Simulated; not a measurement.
Start of a relaxation of (CdSe)4/(CdTe)5 zinc blende (111) superlattice on CdTe (CdSe held in this type, which need not be the stable form):

```yaml
crystal:
  lattice:
    - [4.68105, 0.00000, 0.00000]
    - [-2.34052, 4.05391, 0.00000]
    - [0.00000, 0.00000, 32.78888]
  atoms:
    - { symbol: Cd, position: [0.00000, 0.00000, 0.00000] }
    - { symbol: Se, position: [0.00000, 0.00000, 0.07822] }
    - { symbol: Cd, position: [0.33333, 0.66667, 0.10429] }
    - { symbol: Se, position: [0.33333, 0.66667, 0.18251] }
    - { symbol: Cd, position: [0.66667, 0.33333, 0.20859] }
    - { symbol: Se, position: [0.66667, 0.33333, 0.28681] }
    - { symbol: Cd, position: [0.00000, 0.00000, 0.31288] }
    - { symbol: Se, position: [0.00000, 0.00000, 0.39110] }
    - { symbol: Cd, position: [0.33333, 0.66667, 0.41717] }
    - { symbol: Te, position: [0.33333, 0.66667, 0.50460] }
    - { symbol: Cd, position: [0.66667, 0.33333, 0.53374] }
    - { symbol: Te, position: [0.66667, 0.33333, 0.62116] }
    - { symbol: Cd, position: [0.00000, 0.00000, 0.65030] }
    - { symbol: Te, position: [0.00000, 0.00000, 0.73773] }
    - { symbol: Cd, position: [0.33333, 0.66667, 0.76687] }
    - { symbol: Te, position: [0.33333, 0.66667, 0.85429] }
    - { symbol: Cd, position: [0.66667, 0.33333, 0.88343] }
    - { symbol: Te, position: [0.66667, 0.33333, 0.97086] }
```

These are PBE (plane waves to 420 eV, PAW) values and carry that method's errors. Scalar-relativistic, without spin–orbit coupling. Its k-point mesh 6×6×1, Fermi–Dirac width 0.01 eV.

Held fixed: cell quantities a, b, angles; free forces relaxed under 0.02 eV/Å.

### Question
What does it relax into, and how much energy is released?

### Answer
The energy falls by 0.189 eV, and the end has space group P3m1, which the start had and the run cannot lower.

```yaml
crystal:
  lattice:
    - [4.68105, 0.00000, 0.00000]
    - [-2.34052, 4.05391, 0.00000]
    - [0.00000, 0.00000, 32.66154]
  atoms:
    - { symbol: Cd, position: [0.00000, 0.00000, 0.99984] }
    - { symbol: Se, position: [0.00000, 0.00000, 0.08195] }
    - { symbol: Cd, position: [0.33333, 0.66667, 0.10379] }
    - { symbol: Se, position: [0.33333, 0.66667, 0.18598] }
    - { symbol: Cd, position: [0.66667, 0.33333, 0.20764] }
    - { symbol: Se, position: [0.66667, 0.33333, 0.28989] }
    - { symbol: Cd, position: [0.00000, 0.00000, 0.31147] }
    - { symbol: Se, position: [0.00000, 0.00000, 0.39377] }
    - { symbol: Cd, position: [0.33333, 0.66667, 0.41544] }
    - { symbol: Te, position: [0.33333, 0.66667, 0.50321] }
    - { symbol: Cd, position: [0.66667, 0.33333, 0.53237] }
    - { symbol: Te, position: [0.66667, 0.33333, 0.61991] }
    - { symbol: Cd, position: [0.00000, 0.00000, 0.64924] }
    - { symbol: Te, position: [0.00000, 0.00000, 0.73675] }
    - { symbol: Cd, position: [0.33333, 0.66667, 0.76613] }
    - { symbol: Te, position: [0.33333, 0.66667, 0.85361] }
    - { symbol: Cd, position: [0.66667, 0.33333, 0.88305] }
    - { symbol: Te, position: [0.66667, 0.33333, 0.97050] }
```
